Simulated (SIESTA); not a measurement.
Band structure of AlB₂ (P6/mmm, 3 atoms in the cell).

```xyz
3
Lattice="2.9893 0.0000 0.0000 -1.4947 2.5888 0.0000 0.0000 0.0000 3.2603" Properties=species:S:1:pos:R:3 pbc="T T T"
Al     0.0000     0.0000     0.0000
B      1.4947     0.8629     1.6301
B      0.0000     1.7259     1.6301
```

Computed with GGA PBE, numerical atomic orbitals DZP, PseudoDojo PBE standard norm-conserving potentials (rewritten from UPF to PSML) run with SIESTA.

Settings: XC.functional = GGA; XC.authors = PBE; potentials = PseudoDojo PBE standard; PAO.BasisSize = DZP; PAO.EnergyShift = 0.01 Ry; MeshCutoff = 350 Ry; kgrid.MonkhorstPack = 17 17 13; OccupationFunction = FD; ElectronicTemperature = 580.23 K; MaxSCFIterations = 150; SCF.Mixer.Method = Pulay; SCF.Mixer.Weight = 0.2; SCF.Mixer.History = 6; SCF.DM.Tolerance = 1.0E-04.

The starting cell comes from a database of computed structures (which also holds hypothetical and non-ambient phases and stackings), without a prior relaxation at this level. Its lattice was rescaled by a random factor within 2.5 % of one. Values carry the incompleteness of an atom-centred basis.

Levels in eV from the Fermi level, bands 2 to 7:
```json
[
 {"point": "Γ", "2": "-5.32", "3": "-1.65", "4": "-1.65", "5": "-0.71", "6": "3.43", "7": "3.43"},
 {"point": "M", "2": "-11.22", "3": "-4.73", "4": "-1.52", "5": "1.01", "6": "1.34", "7": "3.36"},
 {"point": "K", "2": "-10.07", "3": "-9.46", "4": "0.20", "5": "0.20", "6": "4.28", "7": "4.28"},
 {"point": "A", "2": "-11.50", "3": "-0.98", "4": "-0.98", "5": "4.52", "6": "4.52", "7": "6.74"},
 {"point": "L", "2": "-9.66", "3": "-7.04", "4": "-5.18", "5": "-4.03", "6": "3.90", "7": "4.84"},
 {"point": "H", "2": "-8.39", "3": "-8.21", "4": "-5.32", "5": "-5.32", "6": "-1.57", "7": "9.08"}
]
```

Bands cross the Fermi level along this path, so the cell is metallic at this level.

Higher empty bands are left out: an atom-centred basis made for the valence describes them poorly.
